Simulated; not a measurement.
System: interstitial O in spinel MgAl2O4 (charge state -2). Computed with PBE, PAW (plane waves to 420 eV).

56-site cell at the relaxed PBE lattice, the Γ point alone, smearing 0.01 eV, spin-restricted, no finite-size correction. Static, classical nuclei. The charge state is imposed; whether it is stable for some Fermi level was not computed. Sites that were not tried may lie lower.

Barriers: single points on a 2×2×2 k-point mesh shifted by half a step at the bands' geometries.

Relaxed starting cell (atoms counted from 1):

```yaml
crystal:
  lattice:
    - [8.16889, 0.00000, 0.00000]
    - [0.00000, 8.16889, 0.00000]
    - [0.00000, 0.00000, 8.16889]
  atoms:
    - { symbol: Mg, position: [0.02456, 0.00872, 0.50118] }
    - { symbol: Mg, position: [0.25088, 0.74821, 0.24574] }
    - { symbol: Al, position: [0.35785, 0.11974, 0.36340] }
    - { symbol: Al, position: [0.62108, 0.87682, 0.37721] }
    - { symbol: Al, position: [0.87204, 0.88044, 0.12628] }
    - { symbol: Al, position: [0.12283, 0.12867, 0.11132] }
    - { symbol: O, position: [0.10795, 0.88505, 0.11057] }
    - { symbol: O, position: [0.36036, 0.13839, 0.13223] }
    - { symbol: O, position: [0.59660, 0.11661, 0.40168] }
    - { symbol: O, position: [0.14340, 0.37100, 0.12695] }
    - { symbol: O, position: [0.39174, 0.88292, 0.38060] }
    - { symbol: O, position: [0.35664, 0.35974, 0.35825] }
    - { symbol: O, position: [0.89063, 0.11281, 0.10770] }
    - { symbol: O, position: [0.10725, 0.15248, 0.32529] }
    - { symbol: Mg, position: [0.99559, 0.50336, 0.00274] }
    - { symbol: Mg, position: [0.26094, 0.23796, 0.73742] }
    - { symbol: Al, position: [0.37349, 0.61804, 0.87190] }
    - { symbol: Al, position: [0.63258, 0.37522, 0.87904] }
    - { symbol: Al, position: [0.87644, 0.37598, 0.62240] }
    - { symbol: Al, position: [0.12641, 0.61803, 0.62484] }
    - { symbol: O, position: [0.11061, 0.38840, 0.60484] }
    - { symbol: O, position: [0.36029, 0.63399, 0.63803] }
    - { symbol: O, position: [0.61484, 0.61155, 0.88980] }
    - { symbol: O, position: [0.12275, 0.84101, 0.64848] }
    - { symbol: O, position: [0.39347, 0.38840, 0.88773] }
    - { symbol: O, position: [0.34981, 0.84103, 0.87555] }
    - { symbol: O, position: [0.88537, 0.60866, 0.60726] }
    - { symbol: O, position: [0.13576, 0.62523, 0.86255] }
    - { symbol: Mg, position: [0.49716, 0.00874, 0.97376] }
    - { symbol: Mg, position: [0.75260, 0.74819, 0.74743] }
    - { symbol: Al, position: [0.88697, 0.12868, 0.87551] }
    - { symbol: Al, position: [0.12004, 0.86025, 0.87827] }
    - { symbol: Al, position: [0.36225, 0.90159, 0.63606] }
    - { symbol: Al, position: [0.63496, 0.11972, 0.64033] }
    - { symbol: O, position: [0.61780, 0.88291, 0.60651] }
    - { symbol: O, position: [0.86611, 0.13839, 0.63795] }
    - { symbol: O, position: [0.11329, 0.10822, 0.88502] }
    - { symbol: O, position: [0.64009, 0.35973, 0.64165] }
    - { symbol: O, position: [0.88774, 0.88506, 0.89037] }
    - { symbol: O, position: [0.87138, 0.37100, 0.85493] }
    - { symbol: O, position: [0.44717, 0.08684, 0.74424] }
    - { symbol: O, position: [0.67302, 0.15254, 0.89116] }
    - { symbol: Mg, position: [0.49953, 0.49790, 0.49879] }
    - { symbol: Mg, position: [0.74628, 0.24179, 0.25201] }
    - { symbol: Al, position: [0.87290, 0.62947, 0.37509] }
    - { symbol: Al, position: [0.11927, 0.37524, 0.36574] }
    - { symbol: Al, position: [0.37592, 0.37600, 0.12191] }
    - { symbol: Al, position: [0.62321, 0.62948, 0.12541] }
    - { symbol: O, position: [0.61400, 0.39209, 0.11632] }
    - { symbol: O, position: [0.85857, 0.64284, 0.13975] }
    - { symbol: O, position: [0.10851, 0.61155, 0.38347] }
    - { symbol: O, position: [0.63618, 0.86788, 0.13640] }
    - { symbol: O, position: [0.88203, 0.39206, 0.38430] }
    - { symbol: O, position: [0.86191, 0.86789, 0.36212] }
    - { symbol: O, position: [0.39104, 0.60867, 0.11294] }
    - { symbol: O, position: [0.63772, 0.64015, 0.36060] }
    - { symbol: O, position: [0.25403, 0.08688, 0.55125] }
```
Cell charge -2.

End state 1 differs by these moves (Å; atoms that move under 0.08 Å are left out):

| atom | element | Δx | Δy | Δz |
|---|---|---|---|---|
| 1 | Mg | -0.09 | 0.01 | -0.10 |
| 3 | Al | 0.24 | 0.07 | 0.24 |
| 5 | Al | -0.01 | -0.06 | -0.07 |
| 6 | Al | -0.10 | 0.00 | 0.03 |
| 8 | O | -0.10 | -0.05 | 0.18 |
| 9 | O | 0.18 | -0.05 | -0.10 |
| 11 | O | 0.00 | 0.05 | 0.11 |
| 12 | O | 0.11 | 0.05 | 0.00 |
| 13 | O | -0.26 | -0.14 | -0.25 |
| 14 | O | -0.83 | 0.07 | -0.18 |
| 16 | Mg | -0.10 | 0.01 | -0.09 |
| 18 | Al | -0.07 | -0.06 | -0.01 |
| 19 | Al | -0.04 | 0.10 | 0.07 |
| 20 | Al | -0.01 | 0.10 | -0.01 |
| 21 | O | -0.07 | 0.16 | 0.19 |
| 24 | O | 0.19 | 0.16 | -0.07 |
| 26 | O | 0.13 | 0.12 | -0.06 |
| 27 | O | 0.02 | 0.12 | 0.06 |
| 28 | O | 0.06 | 0.12 | 0.02 |
| 29 | Mg | 0.01 | -0.02 | 0.25 |
| 31 | Al | -0.10 | -0.07 | -0.10 |
| 32 | Al | 0.07 | 0.10 | -0.04 |
| 33 | Al | 0.18 | -0.23 | -0.04 |
| 34 | Al | 0.03 | 0.00 | -0.10 |
| 39 | O | 0.06 | -0.06 | -0.09 |
| 40 | O | -0.09 | -0.06 | 0.06 |
| 41 | O | -0.18 | 0.07 | -0.83 |
| 42 | O | -0.25 | -0.14 | -0.26 |
| 44 | Mg | 0.25 | -0.02 | 0.01 |
| 46 | Al | -0.04 | -0.23 | 0.18 |
| 48 | Al | 0.01 | -0.09 | 0.01 |
| 49 | O | 0.00 | -0.09 | -0.02 |
| 52 | O | -0.02 | -0.09 | 0.00 |
| 53 | O | -0.06 | 0.12 | 0.13 |
| 57 | O | -0.45 | 0.61 | -0.45 |

**Question.** Give the forward and backward barriers to end state 1 at the level PBE, PAW.

**Answer.** forward 0.21 eV, backward 0.21 eV; at the saddle point atom 57 has neighbours Al at 1.72; 2 Mg at 1.98 Å. The program found a first-order saddle point.
